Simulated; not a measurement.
## Effect of Br → C on MgBr2

Take MgBr2 in the CdI2 type structure (space group P-3m1, No. 164; a = 3.7673 Å, c = 6.0589 Å; a model cell; layered, stacked along the Cartesian z axis) as the base.

Modification: full substitution Br → C; the structure is relaxed again.

All numbers come from PBEsol-D3(BJ), no spin-orbit coupling. k-mesh 14×14×8 (Γ-centred); smearing 0.05 eV (Fermi–Dirac), for the changed cell.

The density decreases by 0.773 g/cm³ (4.11 g/cm³ → 3.33 g/cm³) and the lattice parameter a falls by 2.166 bohr, from 7.119 bohr to 4.953 bohr. The c/a ratio shrinks by 0.0637, from 1.608 to 1.545 and the space group stays P-3m1 (No. 164), but the structure is no longer of the CdI2 type: the C atoms bond to each other in buckled honeycomb layers (C–C 1.59 Å), with Mg between them. The band gap drops by 4.065 eV (4.26 eV → 0.19 eV) and the gap character goes from direct at Γ to indirect, A → k = (0, 0.429, 0) in the run's primitive reciprocal basis. The smallest direct gap falls by 3.674 eV (4.26 eV → 0.58 eV) and the width of the top valence band goes up by 4.14 eV to 5.61 eV. The electron mass changes from 0.29 mₑ along c, 0.25 mₑ across (at Γ) to 0.33 mₑ along k, 1.5 mₑ across (off the special points).

Final structure:

```yaml
crystal:
  lattice:
    - [2.62086, 0.00000, 0.00000]
    - [-1.31043, 2.26973, 0.00000]
    - [0.00000, 0.00000, 4.04807]
  atoms:
    - { symbol: Mg, position: [0.00000, 0.00000, 0.00000] }
    - { symbol: C, position: [0.33333, 0.66667, 0.43934] }
    - { symbol: C, position: [0.66667, 0.33333, 0.56066] }
```

Masses are band curvatures over ±0.01 Å⁻¹ around the edge. Along k means along the line from Γ to the band edge. No phonon test of stability was made. As relaxed here, MgC2 is a hypothetical phase, not in the database extracts checked. The gaps are read on the k-mesh, so the conduction band minimum of MgC2 may lie between mesh points and its true gap may be smaller. This small gap can also change with the level of theory.
